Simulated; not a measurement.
Substrate model: beta-cristobalite SiO2(111) with single silanols, 2x2 cell, lowest Si atoms H-capped and held; cell 10.3 x 10.3 Å at 60°; in-plane lattice constant set by hand; about 7 Å thick over the host's atoms, 24 atoms held. The numbers are results of PBE-D3(BJ) (plane waves to 420 eV, PAW), not measurements. k mesh 1 x 1 x 1. The slab states were run without spin polarisation. A thicker slab, a larger cell or a denser mesh can move such energies by a tenth of an eV or more. No zero-point or entropy terms are included. Each state was relaxed from one prepared geometry.

End state of this step: H2O attacks the fragment of BCl3 (twice exchanged) and HCl forms. Atoms near the product:

```csv
atom,x (Å),y (Å),z (Å)
O(17),11.771,0.755,7.443
O(48),9.546,0.886,8.787
O(52),12.562,4.102,9.179
H(53),12.773,3.313,9.717
O(54),15.334,-0.278,9.251
B(a0),9.141,2.079,9.370
Cl(a3),12.558,1.451,10.988
O(c0),9.620,2.247,10.668
H(c1),11.265,1.746,10.935
H(c2),9.349,3.105,11.033
```

Problem. What energy does it take to move HCl into the gas, one a cell, with the surface relaxed behind it, and what are its closest contacts before it leaves?

Solution. 0.48 eV. Its closest contacts to the rest of the cell: H(c1)...O(c0) 1.74 Å, Cl(a3)...H(53) 2.26 Å, H(c1)...H(c2) 2.35 Å.

The cristobalite slab is an idealised model of a hydroxylated silica surface, not a relaxed bulk phase.
